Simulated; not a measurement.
## A computed series for PbTe: point defects

Take an 8-atom supercell of PbTe in the rock salt structure (space group Fm-3m, No. 225) at its relaxed geometry as the base.

```
CELL_PARAMETERS angstrom
     -6.56940     0.00000     0.00000
      0.00000     0.00000     6.56940
      0.00000     6.56940     0.00000
ATOMIC_POSITIONS crystal
  Te 0.00000 0.00000 0.00000
  Te 0.50000 0.00000 0.50000
  Te 0.50000 0.50000 0.00000
  Te 0.00000 0.50000 0.50000
  Pb 0.50000 0.50000 0.50000
  Pb 0.00000 0.50000 0.00000
  Pb 0.00000 0.00000 0.50000
  Pb 0.50000 0.00000 0.00000
```

One neutral defect a cell, atoms relaxed at fixed cell.

Calculations: PBE, no SOC, earlier PAW set.

```tsv
case	largest displacement of a host atom from its site in the perfect cell	pressure
perfect supercell	–	0.0 GPa
Te on a Pb site (antisite)	0.02 Å	-0.4 GPa
Li interstitial (started 2.57 Å from the nearest host atom)	0.27 Å	2.0 GPa
Pb on a Te site (antisite), symmetric start	0.00 Å	-0.2 GPa
Fe on a Te site, symmetric start	0.00 Å	-1.9 GPa
```

The magnetic state is the one reached from the starting moments; the real material's order can differ, and small cells can't hold many antiferromagnetic ones. The cell is small, so the values are those of an ordered compound at a high defect concentration; dilute-limit values will differ. The mesh was chosen for an insulator and is coarse for any gapless case. Defects with a symmetric start kept the site's symmetry, which in this small cell holds every atom in place: their 0.00 Å is forced, and they may sit on a saddle. The others started shaken by about 0.02 Å, so the 0.02 Å of Te on a Pb site is no clear sign of relaxation. Starting moments died away, wholly or in part, for Li interstitial (started 2.57 Å from the nearest host atom) and Pb on a Te site (antisite); another magnetic solution may exist.
